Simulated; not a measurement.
Starting geometry of a relaxation of a model of amorphous Ti20O42Sn, as a machine-learned potential (CHGNet) left it. It is a model cell: composition and starting density were chosen by hand, and all elements were melted together.

```xyz
63
Lattice="9.1964 0.0000 0.0000 0.0000 9.1964 0.0000 0.0000 0.0000 9.1964" Properties=species:S:1:pos:R:3 pbc="T T T"
Ti     2.4144     1.5753     2.4363
Ti     0.4600     4.2304     2.1765
Ti     3.3965     8.1725     1.2900
Ti     8.3223     7.9501     6.1676
Ti     8.8166     6.3114     0.1601
Ti     6.6587     5.4355     2.2628
Ti     1.3872     0.1384     8.2713
Ti     2.0577     5.1022     5.2641
Ti     7.7914     4.6577     6.7499
Ti     6.8948     2.8095     4.1822
Ti     6.2611     2.4638     8.1063
Ti     2.8721     3.2573     8.5702
Ti     0.3579     7.9683     2.7359
Ti     0.4027     2.2481     6.2655
Ti     5.2861     6.5135     4.9578
Ti     3.8861     4.2922     2.7398
Ti     2.6812     8.6546     5.2653
Ti     5.0379     8.5282     7.3101
Ti     3.8671     2.3207     5.6666
Ti     4.9847     5.7683     8.7060
O      3.4924     2.4804     3.7776
O      2.0197     1.3793     5.7264
O      7.9925     4.0699     2.8782
O      4.6883     5.5308     1.5513
O      0.5997     7.8055     9.0464
O      6.8815     5.0494     5.3178
O      6.5568     8.1878     6.0307
O      6.3348     6.7431     3.3952
O      4.4738     7.6262     9.0532
O      2.3402     0.4609     0.7964
O      5.6987     2.6418     5.6625
O      3.9868     5.2478     4.4861
O      8.5540     2.1659     4.8379
O      1.8887     0.0884     3.5455
O      9.1246     0.2425     6.9469
O      4.9458     6.6146     6.9085
O      2.1062     7.2463     2.1221
O      3.3491     5.0508     8.5860
O      6.6104     2.4460     0.6619
O      8.3083     8.9497     1.7919
O      2.7110     8.5866     7.3746
O      8.8494     6.2951     2.1327
O      1.8990     6.8610     5.5828
O      6.5608     1.3269     3.3371
O      4.6065     0.1105     2.0461
O      0.8572     2.4026     2.2729
O      3.1976     3.1235     1.2961
O      4.2931     2.3259     7.9719
O      8.8878     7.8474     4.4569
O      0.5213     4.6996     0.3459
O      0.4588     4.2493     6.0392
O      8.3843     6.3793     7.3317
O      5.6446     3.8893     3.0245
O      1.8126     4.7030     3.4015
O      6.9227     6.1449     0.4927
O      4.3160     0.4723     6.0199
O      7.9692     2.7759     7.3519
O      1.3938     2.1441     8.1733
O      6.1594     4.4004     7.9424
O      4.1117     7.8360     4.4874
O      2.9566     3.8209     6.3766
O      6.1682     0.3746     8.4317
Sn     6.4979     0.5861     1.4662
```

Calculation: PBE, scalar-relativistic without spin-orbit coupling (plane waves to 420 eV, PAW). Sampling: the zone centre alone; Fermi-Dirac width 0.02 eV; no spin polarisation. The cell may change its volume and shape.

Cut-offs for bonds: Ti-Ti 3.12 Å, Ti-O 2.46 Å, Ti-Sn 3.09 Å, O-O 1.58 Å, O-Sn 2.46 Å, Sn-Sn 3.06 Å. Two cations that share two anions don't count as bonded, nor two that share one unless they lie closer than Ti-Ti 3.04 Å, Ti-Sn 3.01 Å, Sn-Sn 2.97 Å.

**Question.** What does the relaxation do?

**Answer.** The energy falls by 13 meV/atom in 25 steps, and the largest force component goes from 0.81 to 0.021 eV/Å. Self-consistency was reached. The volume changes by +0.6 %, to 782.1 Å³ (the energy change holds a step of up to some meV/atom where a fresh plane-wave basis is taken at the new cell). Stress components of up to 0.1 GPa stay. Mean coordination at one set of cut-offs (metal atoms count anions alone where O, N, F or Cl are present): Ti 5.30 to 5.15, O 2.64 to 2.57, Sn 5.00 to 5.00.

**Question.** Which 12 atoms move most, and how (Å, apart from the cell's own change and a common shift)?

**Answer.** 
```json
[
 {"atom": "O41", "dx": "-0.60", "dy": "-0.20", "dz": "-0.15"},
 {"atom": "O24", "dx": "-0.46", "dy": "0.31", "dz": "-0.02"},
 {"atom": "O45", "dx": "0.21", "dy": "-0.45", "dz": "-0.08"},
 {"atom": "Ti3", "dx": "0.17", "dy": "-0.38", "dz": "0.04"},
 {"atom": "O27", "dx": "0.16", "dy": "0.32", "dz": "0.04"},
 {"atom": "O25", "dx": "-0.28", "dy": "0.14", "dz": "0.13"},
 {"atom": "O56", "dx": "-0.17", "dy": "-0.04", "dz": "0.27"},
 {"atom": "O36", "dx": "0.31", "dy": "0.07", "dz": "-0.01"},
 {"atom": "Ti18", "dx": "0.30", "dy": "0.08", "dz": "0.03"},
 {"atom": "Ti6", "dx": "0.19", "dy": "0.14", "dz": "0.18"},
 {"atom": "O35", "dx": "-0.10", "dy": "0.24", "dz": "0.14"},
 {"atom": "O38", "dx": "0.11", "dy": "-0.07", "dz": "-0.25"}
]
```
